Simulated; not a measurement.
## SrHfO3, pressure series

The reference is SrHfO3 in the cubic perovskite structure (space group Pm-3m, No. 221; a = 4.106 Å).

Cell and atoms are relaxed at each pressure.

Levels (PAW): PBEsol (420 eV, no spin-orbit coupling); HSE06 (420 eV, no SOC).

Band gaps by level, all at the geometries relaxed with PBEsol:

```tsv
case	PBEsol	HSE06
base	3.72 eV	5.38 eV
pressure −1 GPa	3.71 eV	5.37 eV
pressure 0.3 GPa	3.72 eV	5.38 eV
pressure 0.7 GPa	3.73 eV	5.39 eV
pressure 1.5 GPa	3.74 eV	5.40 eV
pressure 3 GPa	3.75 eV	5.42 eV
pressure 5 GPa	3.77 eV	5.44 eV
pressure 7.5 GPa	3.79 eV	5.46 eV
```

Single points use the geometry relaxed with PBEsol. HSE06 was sampled on its mesh, a few special points and the semilocal edge points, so its gap is an upper bound. Spin-orbit coupling, missing from the scalar runs, can matter with Hf. Load acts through the strain it causes; cell and atoms are relaxed under it. No phonon test of stability was made. Competing high-pressure phases were not computed. Many cubic perovskites are stable only at high temperature; tilts and polar distortions were not tested.
